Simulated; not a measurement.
Consider a (10-10) superlattice of 7 layers of AlN and 3 of ZnO (both in the wurtzite type), in-plane lattice that of AlN; the cell holds Al14N14Zn6O6. Offsets are the edge of ZnO less that of AlN.

Methods: PBE (plane waves to 420 eV, PAW); r2SCAN (plane waves to 500 eV, PAW); HSE06 (plane waves to 420 eV, PAW). Geometries and values that name no level are of the first. Scalar-relativistic, without spin–orbit coupling; PBE gaps are too small against experiment. Its k-point mesh 8×5×1, Fermi–Dirac width 0.01 eV. HSE06 ran on meshes of its own (6×4×4); its edges and gaps are taken over the mesh and over extra points off it, mostly where PBE has its edges.

Problem. Predict its period, gap and band alignment.

Solution. 
- period: 27.88 Å
- in-plane lattice vector: 3.130 Å
- strain of bulk ZnO held on this lattice, in plane and along the normal: -4.55 and -5.21 %, then +5.37 %
- PBE gap of the superlattice over the mesh and listed points off it: 1.60 eV
- r2SCAN gap of the superlattice over the mesh and listed points off it: 1.95 eV
- valence offset, ZnO less AlN (PBE): -0.06 eV
- conduction offset, ZnO less AlN (PBE): -3.36 eV
- valence offset, ZnO less AlN (HSE06 edges on the PBE line-up): -0.42 eV
- conduction offset, ZnO less AlN (HSE06 edges on the PBE line-up): -3.37 eV
- alignment (HSE06 edges on the PBE line-up): type II (staggered)
- valence offset (r2SCAN): -0.12 eV
- conduction offset (r2SCAN): -3.63 eV
- alignment (r2SCAN): type II (staggered)
